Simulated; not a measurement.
**HfC: tensor shear ε_xy = +1.43 %**

Start from HfC in the rock salt structure (space group Fm-3m, No. 225; a = 4.6513 Å; relaxed with 0.1 eV smearing). Axes: x, y, z lie along the cube axes.

Now apply this change: a pure shear with ε_xy = ε_yx = 0.0143, atoms relaxed at fixed cell.

All numbers come from PBE (plane waves to 420 eV, PAW, no spin-orbit coupling). Settings: 21×21×21 k-points, 0.1 eV Fermi–Dirac smearing.

| quantity | base | changed | shift |
|---|---|---|---|
| volume per atom | 12.58 Å³ | 12.58 Å³ | 0.00 Å³ |
| shortest interatomic distance | 2.326 Å | 2.326 Å | 0.000 Å |
| energy relative to the base (free energy F) | 0 meV/atom | +5.5 meV/atom | +5.5 meV/atom |
| pressure (mean of the normal stresses, compression positive) | 0.0 GPa | 0.1 GPa | +0.05 GPa |
| band gap | zero | zero | – |
| stress (xx, yy, zz, yz, xz, xy; compression positive) | – | (0.1, 0.1, 0.0, 0.0, 0.0, -4.9) GPa | – |

Cost of the whole job for the changed cell (relaxation, final SCF and bands): about 27 core-seconds (a rough figure).

The cells carry an imposed strain or load. Stability against distortions was not tested. The final runs are not spin-polarised.

The program is a quantum-chemistry and plane-wave code.
